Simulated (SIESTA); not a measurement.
Input and output of a self-consistent single point for La₂O₃ (P1, 5 atoms in the cell) (SIESTA).

Computed with GGA PBE, numerical atomic orbitals DZP, PseudoDojo PBE standard norm-conserving potentials (rewritten from UPF to PSML) in SIESTA 5.4.2.

```yaml
crystal:
  lattice:
    - [3.93078, 0.00000, 0.00000]
    - [-1.96539, 3.40415, 0.00000]
    - [0.00000, 0.00000, 6.11195]
  atoms:
    - { symbol: La, position: [0.66753, 0.33186, 0.75409] }
    - { symbol: La, position: [0.33317, 0.66842, 0.24581] }
    - { symbol: O, position: [0.66576, 0.32950, 0.35425] }
    - { symbol: O, position: [0.33646, 0.67093, 0.64442] }
    - { symbol: O, position: [0.99708, 0.99930, 0.00143] }
```

Reference input (self-consistent single point, DFT, GGA PBE, numerical atomic orbitals DZP, PseudoDojo PBE standard norm-conserving potentials (rewritten from UPF to PSML)): XC.functional = GGA; XC.authors = PBE; potentials = PseudoDojo PBE standard; PAO.BasisSize = DZP; PAO.EnergyShift = 0.005 Ry; MeshCutoff = 400 Ry; kgrid.MonkhorstPack = 5 5 3; OccupationFunction = MP; OccupationMPOrder = 0; ElectronicTemperature = 0.02 eV; MaxSCFIterations = 150; SCF.Mixer.Method = Pulay. This run's input differs from it in these lines:

```diff
@@ -29,2 +29,3 @@
 PAO.EnergyShift              0.005 Ry
+PAO.SplitNorm                0.1
 MeshCutoff                   400 Ry
```

The program printed (abridged):

```
        iscf     Eharris(eV)        E_KS(eV)     FreeEng(eV)     dDmax    Ef(eV) dHmax(eV)
   scf:    1    -3227.170070    -3258.001076    -3258.001076  1.715064 -9.454399 11.938555
   scf:    2    -3272.893271    -3267.816868    -3267.816868  0.377989 -5.310959  2.233971
   scf:    3    -3268.252753    -3268.199137    -3268.199137  0.073975 -5.550695  0.235298
   scf:    4    -3268.196048    -3268.207003    -3268.207003  0.060380 -5.637539  0.333893
   scf:    5    -3268.214742    -3268.213817    -3268.213817  0.007744 -5.666429  0.065554
   [... 3 lines left out ...]
   scf:    9    -3268.214543    -3268.214541    -3268.214541  0.000454 -5.687745  0.001358
   scf:   10    -3268.214541    -3268.214541    -3268.214541  0.000044 -5.687597  0.000547
   scf:   11    -3268.214541    -3268.214541    -3268.214541  0.000016 -5.687654  0.000013
   scf:   12    -3268.214541    -3268.214541    -3268.214541  0.000005 -5.687656  0.000006
SCF Convergence by DM+H criterion
max |DM_out - DM_in|         :     0.0000050113
max |H_out - H_in|      (eV) :     0.0000063245
SCF cycle converged after 12 iterations

Using DM_out to compute the final energy and forces

siesta: E_KS(eV) =            -3268.2145

siesta: E_KS - E_eggbox =     -3268.2145

siesta: Atomic forces (eV/Ang):
     1   -0.033830    0.159562    0.317857
     2    0.075627   -0.157906   -0.359374
     3   -0.082448    0.211199    0.122123
     4   -0.008532   -0.222676   -0.000942
     5    0.047887    0.010168   -0.081734
   Tot   -0.001297    0.000347   -0.002070
   Max    0.359374
   Res    0.165830    sqrt( Sum f_i^2 / 3N )
   Max    0.359374    constrained

Stress tensor Voigt[x,y,z,yz,xz,xy] (kbar):      -75.36      -91.68      -63.61       -3.84        1.24       -2.22
   [... lines left out ...]
siesta: FreeEng =     -3268.214541
siesta: Cell volume =         81.783908 Ang**3
siesta:          76.88337300         73.55280382  kBar
   [... lines left out ...]
   5  6.733   1.748   0.035   1.996   2.023   1.997  -0.362  -0.355  -0.363
              0.002   0.004   0.001   0.004   0.002

mulliken: Qtot =       40.000

Mulliken Atomic Populations:
Atom #   charge [q] valence [e]  Species
     1     1.108690    9.891310  La
     2     1.106776    9.893224  La
     3    -0.740975    6.740975  O
     4    -0.741988    6.741988  O
     5    -0.732503    6.732503  O
 Total    -0.000000
```

The run converged in 12 iterations. Against the reference run the free energy goes up by 21.8 meV/atom, the pressure goes from 7.20 to 7.69 GPa, the largest force goes from 0.356 to 0.400 eV/Å and the gap on the mesh goes from 3.864 to 3.848 eV.

The starting cell comes from a database of computed structures (which also holds hypothetical and non-ambient phases and stackings), without a prior relaxation at this level. Its atoms were displaced at random from the sites of space group no. 164. Values carry the incompleteness of an atom-centred basis. With a pressure of about 8 GPa the cell is away from its equilibrium volume at this level.

Cost on one core of a shared machine: roughly 50 s.
